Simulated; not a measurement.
Start from CdTe in the zinc blende structure (space group F-43m, No. 216; a = 6.6180 Å). Axes: x, y, z lie along the cube axes.

All numbers come from plane-wave PAW DFT at the PBE level (unnamed code 420 eV), no SOC.

Before the change:

- Band gap = 0.59 eV
- Valence-band top at Γ = 0.00, 0.00, 0.00 eV

It is then changed as follows: tensor shear ε_xy = +1.14 % (engineering shear γ = 0.0228); the atoms relax in the strained cell.

Task: Estimate the effect on the band gap, valence-band top at Γ, stress and energy relative to the base.

Result: The band gap falls by 0.055 eV to 0.53 eV; the valence-band top at Γ (three highest levels, from the VBM) goes from 0.00, 0.00, 0.00 eV to 0.00, -0.06, -0.11 eV; the stress (xx, yy, zz, yz, xz, xy; compression positive) amounts to (0.01, 0.01, 0.00, 0.00, 0.00, -0.42) GPa; the energy grows by 1.1 meV/atom.

With Te present, leaving out spin-orbit coupling can change the band edges. Stability against distortions was not tested.
